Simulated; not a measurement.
Starting structure for H2O on the (110) surface of silicon (H on every dangling bond; a constructed slab, bottom: 2 Si), one in a cell of 42 Å², started at the site 'hollow H-H-H'.

```xyz
35
Lattice="7.7357 0.0000 0.0000 0.0000 5.4700 0.0000 0.0000 0.0000 31.5000" Properties=species:S:1:pos:R:3 pbc="T T T"
Si     1.9680     2.7230    10.9404
Si     5.8359     2.7230    10.9404
Si     0.0340     1.3830    10.9401
Si     3.9019     1.3830    10.9401
Si     0.0370     0.0007    12.8532
Si     3.9049     0.0007    12.8532
Si     1.9709     4.1051    12.8537
Si     5.8388     4.1051    12.8537
Si     1.9727     2.7362    14.7843
Si     5.8405     2.7362    14.7843
Si     0.0387     1.3697    14.7839
Si     3.9066     1.3697    14.7839
Si     0.0387     0.0012    16.7157
Si     3.9066     0.0012    16.7157
Si     1.9727     4.1047    16.7162
Si     5.8406     4.1047    16.7162
Si     1.9709     2.7357    18.6468
Si     5.8388     2.7357    18.6468
Si     0.0370     1.3701    18.6463
Si     3.9048     1.3701    18.6463
Si     0.0341    -0.0120    20.5596
Si     3.9020    -0.0120    20.5596
Si     1.9680     4.1180    20.5599
Si     5.8359     4.1180    20.5599
H      1.9693     3.5883     9.7119
H      5.8372     3.5883     9.7119
H      0.0350     0.5183     9.7111
H      3.9029     0.5183     9.7111
H      0.0354     0.8533    21.7881
H      3.9032     0.8533    21.7881
H      1.9689     3.2533    21.7889
H      5.8368     3.2533    21.7889
O      0.0350     2.8325    22.9689
H      0.6350     3.6025    23.1189
H      0.6350     2.0625    23.1189
```

Method: PBE with D3(BJ) dispersion (plane waves to 420 eV, PAW).

Slab: 35 atoms, 12.1 Å thick at the start with caps and adatoms under the adsorbate (thin: gaps and levels are the slab's own); k 3x4x1, smearing 0.01 eV, dipole-corrected; 16 atoms held, the rest relaxed; no symmetry held; no spin, no spin-orbit, no U. Held atoms (counted from 1): 1, 2, 3, 4, 5, 6, 7, 8, 9, 10, 11, 12, 25, 26, 27, 28.

Which atoms move most when this structure relaxes, how far, and what energy is gained?

the energy falls by 0.30 eV. At the end no host atom lies within bonding distance. In D3-corrected PBE it is, or lies within 0.03 eV of, the lowest of the starts that converged. Moves over a fifth of the largest (Å, atoms counted from 1):

```json
[
 {"atom": "H34", "Δx": "0.13", "Δy": "-0.45", "Δz": "1.06"},
 {"atom": "H35", "Δx": "-0.88", "Δy": "0.56", "Δz": "0.04"},
 {"atom": "O33", "Δx": "-0.08", "Δy": "0.57", "Δz": "0.74"}
]
```

Path of the relaxation:

```csv
step,E − E_final (eV),largest force component (eV/Å)
1,0.303,0.823
4,0.059,0.126
8,0.039,0.460
12,0.025,0.546
14,0.006,0.043
19,0.002,0.035
23,0.001,0.072
26,0.000,0.024
```
